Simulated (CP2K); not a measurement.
CP2K run on Ba3N (P6_3/mcm, 8 atoms in the cell): self-consistent single point

Level of theory: PBEsol, GPW, DZVP-MOLOPT-SR-GTH basis, GTH-PBE potentials (GTH_POTENTIALS) run with CP2K.

The input file:

```
&GLOBAL
  PROJECT scf
  RUN_TYPE ENERGY_FORCE
  PRINT_LEVEL MEDIUM
&END GLOBAL
&FORCE_EVAL
  METHOD Quickstep
  STRESS_TENSOR ANALYTICAL
  &DFT
    BASIS_SET_FILE_NAME BASIS_MOLOPT
    POTENTIAL_FILE_NAME GTH_POTENTIALS
    &QS
      METHOD GPW
      EPS_DEFAULT 1E-10
    &END QS
    &MGRID
      CUTOFF 500
      REL_CUTOFF 60
      NGRIDS 5
    &END MGRID
    &SCF
      SCF_GUESS ATOMIC
      EPS_SCF 1E-7
      MAX_SCF 100
      ADDED_MOS 12
      &DIAGONALIZATION
        ALGORITHM STANDARD
      &END DIAGONALIZATION
      &MIXING
        METHOD BROYDEN_MIXING
        ALPHA 0.2
        NBUFFER 8
        BETA 1
      &END MIXING
      &SMEAR ON
        METHOD FERMI_DIRAC
        ELECTRONIC_TEMPERATURE [K] 1160.45
      &END SMEAR
    &END SCF
    &KPOINTS
      SCHEME MACDONALD 3 3 3 0.1666666667 0.1666666667 0.1666666667
    &END KPOINTS
    &XC
      &XC_FUNCTIONAL
        &PBE
          PARAMETRIZATION PBESOL
        &END PBE
      &END XC_FUNCTIONAL
    &END XC
    &PRINT
      &MO
        EIGENVALUES T
        OCCUPATION_NUMBERS T
        NDIGITS 8
        FILENAME mo
        &EACH
          QS_SCF 0
        &END EACH
        ADD_LAST NUMERIC
      &END MO
      &MULLIKEN ON
      &END MULLIKEN
    &END PRINT
  &END DFT
  &SUBSYS
    &CELL
      A 7.73946200 0.00000000 0.00000000
      B -3.86973100 6.70257100 0.00000000
      C 0.00000000 0.00000000 7.05982100
      PERIODIC XYZ
    &END CELL
    &COORD
      SCALED
      Ba       0.00000000     0.73070000     0.75000000
      Ba       0.00000000     0.26930000     0.25000000
      Ba       0.26930000     0.00000000     0.25000000
      Ba       0.73070000     0.00000000     0.75000000
      Ba       0.26930000     0.26930000     0.75000000
      Ba       0.73070000     0.73070000     0.25000000
      N        0.00000000     0.00000000     0.50000000
      N        0.00000000     0.00000000     0.00000000
    &END COORD
    &KIND Ba
      BASIS_SET DZVP-MOLOPT-SR-GTH-q10
      POTENTIAL GTH-PBE-q10
    &END KIND
    &KIND N
      BASIS_SET DZVP-MOLOPT-SR-GTH-q5
      POTENTIAL GTH-PBE-q5
    &END KIND
  &END SUBSYS
  &PRINT
    &FORCES ON
    &END FORCES
    &STRESS_TENSOR ON
    &END STRESS_TENSOR
  &END PRINT
&END FORCE_EVAL
```

Output (repeated stretches shortened):

```
 GLOBAL| Method name                                                        CP2K
 GLOBAL| Project name                                                        scf
 GLOBAL| Run type                                                   ENERGY_FORCE

 CELL| Volume [angstrom^3]:                                           366.223227
 CELL| Vector a [angstrom]:       7.739     0.000     0.000   |a| =     7.739462
 CELL| Vector b [angstrom]:      -3.870     6.703     0.000   |b| =     7.739462
 CELL| Vector c [angstrom]:       0.000     0.000     7.060   |c| =     7.059821
 CELL| Angle (b,c), alpha [degree]:                                    90.000000
 CELL| Angle (a,c), beta  [degree]:                                    90.000000
 CELL| Angle (a,b), gamma [degree]:                                   119.999999
 CELL| Numerically orthorhombic:                                              NO
 CELL| Periodicity                                                           XYZ

 DFT| Spin restricted Kohn-Sham (RKS) calculation                            RKS
 DFT| Multiplicity                                                             1
 DFT| Number of spin states                                                    1
 DFT| Charge                                                                   0
 DFT| XC density smoothing                                                  NONE
 DFT| XC derivatives                                                          PW

 QS| Method:                                                                 GPW
 QS| Density plane wave grid type                        NON-SPHERICAL FULLSPACE
 QS| Number of grid levels:                                                    5
 QS| Density cutoff [a.u.]:                                                250.0
 QS| Multi grid cutoff [a.u.]: 1) grid level                               250.0
   [... lines left out ...]
 BRILLOUIN| Wavefunction type                                            COMPLEX
 BRILLOUIN| List of Kpoints [2 Pi/Bohr]                                       27
 BRILLOUIN| Number           Weight            X              Y              Z
 BRILLOUIN|     1           0.03704       -0.16667       -0.16667       -0.16667
 BRILLOUIN|     2           0.03704       -0.16667       -0.16667        0.16667
 BRILLOUIN|     3           0.03704       -0.16667       -0.16667        0.50000
   [... 24 lines left out ...]
 *******************************************************************************

 Extrapolation method: initial_guess

 Re-scaling the density matrix to get the right number of electrons
                  # Electrons              Trace(P)               Scaling factor
                           70                70.000                        1.000

 Number of electrons:                                                         70
 Number of occupied orbitals:                                                 35
 Number of molecular orbitals:                                                47

 Number of orbital functions:                                                110
 Number of independent orbital functions:                                    110
 SCF WAVEFUNCTION OPTIMIZATION

  Step     Update method      Time    Convergence         Total energy    Change
     1 NoMix/Diag. 0.20E+00      -     1.12698630      -173.6332220129 -1.74E+02
     2 Broy./Diag. 0.20E+00      -     0.25550030      -167.8796224387  5.75E+00
     3 Broy./Diag. 0.20E+00      -     0.40264626      -170.4135815478 -2.53E+00
     4 Broy./Diag. 0.20E+00      -     0.21284860      -172.3941768560 -1.98E+00
     5 Broy./Diag. 0.20E+00      -     0.26651915      -170.5649728128  1.83E+00
     6 Broy./Diag. 0.20E+00      -     0.07382132      -172.6992194957 -2.13E+00
     7 Broy./Diag. 0.20E+00      -     0.03648168      -172.2738481527  4.25E-01
   [... 10 lines left out ...]
    18 Broy./Diag. 0.20E+00      -     0.00000090      -172.4484880169  2.63E-05
    19 Broy./Diag. 0.20E+00      -     0.00000115      -172.4484633762  2.46E-05
    20 Broy./Diag. 0.20E+00      -     0.00000034      -172.4484623572  1.02E-06
    21 Broy./Diag. 0.20E+00      -     0.00000011      -172.4484657264 -3.37E-06
    22 Broy./Diag. 0.20E+00      -     0.00000010      -172.4484660384 -3.12E-07
  *** SCF run converged in    22 steps ***

  Electronic density on regular grids:        -69.9999999995        0.0000000005
  Core density on regular grids:               69.9999999912       -0.0000000088
  Total charge density on r-space grids:       -0.0000000084
  Total charge density g-space grids:          -0.0000000084

  Overlap energy of the core charge distribution:               0.00000000000000
  Self energy of the core charge distribution:               -363.13989520602212
  Core Hamiltonian energy:                                     75.42642678129283
  Hartree energy:                                             142.28664556241554
  Exchange-correlation energy:                                -27.01379179626911
  Electronic entropic energy:                                  -0.00785138039462
  Fermi energy:                                                 0.19820867080609

  Total energy:                                              -172.44846603835208
  Total energy (extrapolated to T->0):                       -172.44454034815476

                     Mulliken Population Analysis

 #  Atom  Element  Kind  Atomic population                           Net charge
       1     Ba       1          9.616717                              0.383283
       2     Ba       1          9.616717                              0.383283
       3     Ba       1          9.616715                              0.383285
       4     Ba       1          9.616715                              0.383285
       5     Ba       1          9.612557                              0.387443
       6     Ba       1          9.612557                              0.387443
       7     N        2          6.154011                             -1.154011
       8     N        2          6.154011                             -1.154011
 # Total charge                             70.000000                 -0.000000

 ENERGY| Total FORCE_EVAL ( QS ) energy [hartree]           -172.448466641554006

 FORCES| Atomic forces [hartree/bohr]
 FORCES|   Atom     x               y               z               |f|
 FORCES|      1  7.86387389E-04 -1.42137806E-03 -4.03787055E-10   1.62441396E-03
 FORCES|      2 -7.86387408E-04  1.42137785E-03 -4.03487246E-10   1.62441378E-03
 FORCES|      3  1.62409186E-03  2.96803144E-05 -4.03953435E-11   1.62436304E-03
 FORCES|      4 -1.62409132E-03 -2.96802716E-05 -4.06885987E-11   1.62436250E-03
 FORCES|      5  6.51323619E-04  1.12809126E-03 -2.05235322E-10   1.30261750E-03
 FORCES|      6 -6.51324847E-04 -1.12809068E-03 -2.04950415E-10   1.30261761E-03
 FORCES|      7 -5.66473511E-10  3.89193226E-11  5.47457471E-10   7.88743707E-10
 FORCES|      8  1.90404135E-09 -3.58245677E-10  4.11025523E-10   1.98056946E-09
 FORCES| Sum     6.34238963E-10  8.88763016E-11 -3.40060986E-10
 FORCES| Total atomic force                                       7.25120358E-10

 STRESS| Analytical stress tensor [bar]
 STRESS|                        x                   y                   z
 STRESS|      x       -3.87192828626E+03  -2.51449950181E+02   6.38021040450E-10
 STRESS|      y       -2.51449950181E+02  -4.16229397916E+03   8.17737060696E-10
 STRESS|      z        6.38021040450E-10   8.17737060696E-10  -1.67336628725E+03
 STRESS| 1/3 Trace                                            -3.23586285089E+03
```

The run converged in 22 iterations. The shifted 3×3×3 k-mesh lacks the crystal's hexagonal symmetry. The six Ba atoms are equivalent, so their unequal forces and charges, the difference between the xx and yy stresses and the xy stress are artefacts of this coarse mesh.

The starting cell comes from a database of computed structures (which also holds hypothetical and non-ambient phases and stackings), without a prior relaxation at this level. Its lattice was rescaled by a random factor within 2.5 % of one. Values carry the incompleteness of an atom-centred basis. The potentials were made for another functional than the one used. The run gives no clean gap (levels at the Fermi energy touch, overlap or are partly filled at this smearing), which alone does not show that the compound is a metal.

Cost on one core of a shared machine: roughly 2 min.
